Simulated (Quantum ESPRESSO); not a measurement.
# Quantum ESPRESSO run on ZrAu (P4/mmm, 2 atoms in the cell): self-consistent single point

Method: LDA (PZ), GBRV 1.5 ultrasoft (LDA) pseudopotentials (plane waves; Quantum ESPRESSO).

This input was run:

```fortran
&control
 calculation = 'scf'
 prefix = 'pwscf'
 outdir = './out'
 pseudo_dir = './'
 tprnfor = .true.
 tstress = .true.
/
&system
 ibrav = 0
 nat = 2
 ntyp = 2
 ecutwfc = 40
 ecutrho = 320
 occupations = 'smearing'
 smearing = 'gauss'
 degauss = 0.0073499
/
&electrons
 conv_thr = 1.0e-11
/
ATOMIC_SPECIES
Zr    91.2240  zr_lda_v1.uspp.F.UPF
Au   196.9666  au_lda_v1.uspp.F.UPF
ATOMIC_POSITIONS angstrom
Zr    0.0000000000    0.0000000000    0.0000000000
Au    1.5780815000    1.5780815000    1.9528935000
K_POINTS automatic
7 7 7  0 0 0
CELL_PARAMETERS angstrom
   3.1561630000     0.0000000000     0.0000000000
   0.0000000000     3.1561630000     0.0000000000
   0.0000000000     0.0000000000     3.9057870000
```

Output (repeated stretches shortened):

```
     Message from routine setup:
     using ibrav=0 with symmetry is DISCOURAGED, use correct ibrav instead
     G-vector sticks info
     --------------------
     sticks:   dense  smooth     PW     G-vecs:    dense   smooth      PW
     Sum         889     441    137                25275     8917    1553

     bravais-lattice index     =            0
     lattice parameter (alat)  =       5.9643  a.u.
     unit-cell volume          =     262.5572 (a.u.)^3
     number of atoms/cell      =            2
     number of atomic types    =            2
     number of electrons       =        23.00
     number of Kohn-Sham states=           16
     kinetic-energy cutoff     =      40.0000  Ry
     charge density cutoff     =     320.0000  Ry
     scf convergence threshold =      1.0E-11
     mixing beta               =       0.7000
     number of iterations used =            8  plain     mixing
     Exchange-correlation= SLA  PZ   NOGX NOGC
                           (   1   1   0   0   0   0   0)

     crystal axes: (cart. coord. in units of alat)
               a(1) = (   1.000000   0.000000   0.000000 )
               a(2) = (   0.000000   1.000000   0.000000 )
               a(3) = (   0.000000   0.000000   1.237511 )

     reciprocal axes: (cart. coord. in units 2 pi/alat)
               b(1) = (  1.000000  0.000000  0.000000 )
               b(2) = (  0.000000  1.000000  0.000000 )
               b(3) = (  0.000000  0.000000  0.808074 )

     ./zr_lda_v1.uspp.F.UPF
     Pseudo is Ultrasoft + core correction, Zval = 12.0
     Using radial grid of  887 points,  6 beta functions with:
     Q(r) pseudized with  6 coefficients,  rinner =    1.200   1.200   1.200
                                                       1.200   1.200

     ./au_lda_v1.uspp.F.UPF
     Pseudo is Ultrasoft + core correction, Zval = 11.0
     Using radial grid of  985 points,  7 beta functions with:
     Q(r) pseudized with  6 coefficients,  rinner =    1.900   1.900   1.900
                                                       1.900   1.900   1.900
                                                       1.900

     atomic species   valence    mass     pseudopotential
     Zr               12.00    91.22400     Zr( 1.00)
     Au               11.00   196.96660     Au( 1.00)

     16 Sym. Ops., with inversion, found

   Cartesian axes

     site n.     atom                  positions (alat units)
         1        Zr     tau(   1) = (   0.0000000   0.0000000   0.0000000  )
         2        Au     tau(   2) = (   0.5000000   0.5000000   0.6187556  )

     number of k points=    40  Gaussian smearing, width (Ry)=  0.0073
                       cart. coord. in units 2pi/alat
        k(    1) = (   0.0000000   0.0000000   0.0000000), wk =   0.0058309
        k(    2) = (   0.0000000   0.0000000   0.1154391), wk =   0.0116618
        k(    3) = (   0.0000000   0.0000000   0.2308781), wk =   0.0116618
   [... 37 lines left out ...]

     Dense  grid:    25275 G-vectors     FFT dimensions: (  36,  36,  45)

     Smooth grid:     8917 G-vectors     FFT dimensions: (  25,  25,  30)

     Initial potential from superposition of free atoms

     starting charge      22.9981, renormalised to      23.0000

     negative rho (up, down):  5.881E-02 0.000E+00

     Self-consistent Calculation

     iteration #  1     ecut=    40.00 Ry     beta= 0.70
     Davidson diagonalization with overlap
     ethr =  1.00E-02,  avg # of iterations =  2.0

     negative rho (up, down):  5.884E-02 0.000E+00

     total energy              =    -213.92405062 Ry
     estimated scf accuracy    <       0.56928243 Ry

     iteration #  2     ecut=    40.00 Ry     beta= 0.70
     Davidson diagonalization with overlap
     ethr =  2.48E-03,  avg # of iterations =  2.8

     negative rho (up, down):  5.931E-02 0.000E+00

     total energy              =    -214.07665229 Ry
     estimated scf accuracy    <       1.61931662 Ry

     iteration #  3     ecut=    40.00 Ry     beta= 0.70
     Davidson diagonalization with overlap
     ethr =  2.48E-03,  avg # of iterations =  2.1

     negative rho (up, down):  6.005E-02 0.000E+00

     total energy              =    -214.28244932 Ry
     estimated scf accuracy    <       0.03629152 Ry

   [... 8 blocks of this kind left out ...]

     iteration # 12     ecut=    40.00 Ry     beta= 0.70
     Davidson diagonalization with overlap
     ethr =  1.16E-12,  avg # of iterations =  2.9

     negative rho (up, down):  6.008E-02 0.000E+00

     total energy              =    -214.29313090 Ry
     estimated scf accuracy    <          5.1E-11 Ry

     iteration # 13     ecut=    40.00 Ry     beta= 0.70
     Davidson diagonalization with overlap
     ethr =  2.22E-13,  avg # of iterations =  2.0

     negative rho (up, down):  6.008E-02 0.000E+00

     End of self-consistent calculation

          k = 0.0000 0.0000 0.0000 (  1111 PWs)   bands (ev):

   -33.6638 -11.7922 -11.4052 -11.4052   7.0638   9.1451   9.2068  10.7459
    10.7459  11.4186  14.8734  15.8150  18.6613  19.0051  19.0051  19.5237

          k = 0.0000 0.0000 0.1154 (  1127 PWs)   bands (ev):

   -33.6629 -11.8128 -11.4053 -11.4053   7.3282   9.2650   9.2882  10.7808
    10.7808  11.4334  14.7119  15.3419  18.1508  18.4790  18.4790  19.4653

   [... 38 blocks of this kind left out ...]

     the Fermi energy is    15.3101 ev

!    total energy              =    -214.29313090 Ry
     estimated scf accuracy    <          1.9E-13 Ry
     smearing contrib. (-TS)   =      -0.00096748 Ry
     internal energy E=F+TS    =    -214.29216341 Ry

     The total energy is F=E-TS. E is the sum of the following terms:
     one-electron contribution =      -5.14948572 Ry
     hartree contribution      =      21.06596420 Ry
     xc contribution           =     -79.75641346 Ry
     ewald contribution        =    -150.45222844 Ry

     convergence has been achieved in  13 iterations

     negative rho (up, down):  6.008E-02 0.000E+00

     Forces acting on atoms (cartesian axes, Ry/au):

     atom    1 type  1   force =     0.00000000    0.00000000    0.00000000
     atom    2 type  2   force =     0.00000000    0.00000000    0.00000000

     Total force =     0.000000     Total SCF correction =     0.000000

     negative rho (up, down):  6.008E-02 0.000E+00
          total   stress  (Ry/bohr**3)                   (kbar)     P=      -63.41
  -0.00046103   0.00000000   0.00000000          -67.82        0.00        0.00
   0.00000000  -0.00046103   0.00000000            0.00      -67.82        0.00
   0.00000000   0.00000000  -0.00037107            0.00        0.00      -54.59

   JOB DONE.
```

The run converged in 13 iterations.

The starting cell comes from a database of computed structures (which also holds hypothetical and non-ambient phases and stackings), without a prior relaxation at this level. Its lattice was rescaled by up to half a per cent. With a pressure of about -6 GPa the cell is away from its equilibrium volume at this level.
